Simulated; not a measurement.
The reference is Te (space group P3_121, No. 152; a = 4.521 Å, c = 5.955 Å; made of chains).

The other end (x = 1) is Se (space group P3_121, No. 152; made of chains): 29.83 Å³/atom, gap 1.03 eV.

Computed with plane-wave PAW DFT at the PBE level (unnamed code 420 eV), no SOC, earlier PAW set.

Before the change:

| Property | Result |
|---|---|
| Band gap | 0.23 eV |

The change: a fraction x = 0.5 of the Te sites is given to Se, ordered in a cell of 6 atoms (starting symmetry C2) and fully relaxed.

Starting cell:

```
CELL_PARAMETERS angstrom
     -2.20217    -3.81427     0.00000
     -2.20217     3.81427     0.00000
      0.00000     0.00000   -11.60223
ATOMIC_POSITIONS crystal
  Te 0.73188 0.73188 0.83333
  Se 0.73188 0.73188 0.33333
  Te 0.00000 0.26812 0.66667
  Se 0.00000 0.26812 0.16667
  Te 0.26812 0.00000 0.00000
  Se 0.26812 0.00000 0.50000
```

Task: How does this affect the gap character?

Result: The gap character (in this cell's own zone, which can be folded) amounts to indirect, C₂–Y₂ (40 % along) → C₂.

Task: Estimate the effect on the band gap.

Result: The band gap rises by 0.33 eV (0.23 eV → 0.56 eV).

These are small ordered cells, not random alloys; other orderings at the same x differ. Spin-orbit coupling, missing from the scalar runs, can matter with Te. Whether these cells are dynamically stable was not tested. No dispersion term is included, though the crystal is made of layers, chains or molecules, so its spacings can come out too wide. Te really is a narrow-gap semiconductor, though PBE tends to make gaps too small. k-point labels follow each cell's own Brillouin zone.
